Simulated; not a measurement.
# GaN under a change: Al on a Ga site

The reference is a 16-atom supercell of GaN in the wurtzite structure (space group P6_3mc, No. 186; a = 3.1831 Å, c = 5.1836 Å) at its relaxed geometry.

One thing is altered: a neutral Al on a Ga site, atoms relaxed at fixed cell, starting from a slightly rattled geometry.

Level of theory: plane-wave PAW DFT at the r2SCAN level (unnamed code 500 eV), no SOC. Settings: 6×6×6 k-points, 0.01 eV Fermi–Dirac smearing.

| quantity | base | changed | shift |
|---|---|---|---|
| pressure | 0.0 GPa | -2.1 GPa | -2.1 GPa |
| mean distance from the defect site to its nearest host atoms | 3.68 bohr | 3.60 bohr | -0.08 bohr |

Final structure:

```
AlGa7N8
1.0
    6.36625     0.00000     0.00000
   -3.18312     5.51333     0.00000
    3.18312     5.51333     5.18363
Al Ga N
1 7 8
Cartesian
  1.59286   0.92178   0.00214
 -0.00138   3.67689  -0.00015
  4.77599   0.92487  -0.00013
  3.18711   3.67691  -0.00014
  3.19263   7.34924   2.58959
  4.77600   4.60683   2.58958
 -0.00690   7.34927   2.58959
  1.59286   4.59732   2.58993
  4.77600   6.43512   3.28203
  6.36512   3.67703   3.22392
  1.59286   6.43790   3.22393
  3.18686   3.67705   3.22393
  0.03614   1.82054   0.62424
 -1.59025   4.63756   0.62424
  3.14959   1.82056   0.62424
  1.59286   4.59732   0.63527
```

Cost of the whole job for the changed cell (relaxation, final SCF and bands): roughly 50 core-minutes.

The cell is small, so the values are those of an ordered compound at a high defect concentration; dilute-limit values will differ. Al has the same valence as Ga, so the cell stays closed-shell and the small starting moment on Al died away, as expected. The defect cell is spin-polarised and ends with 0.0 μB.
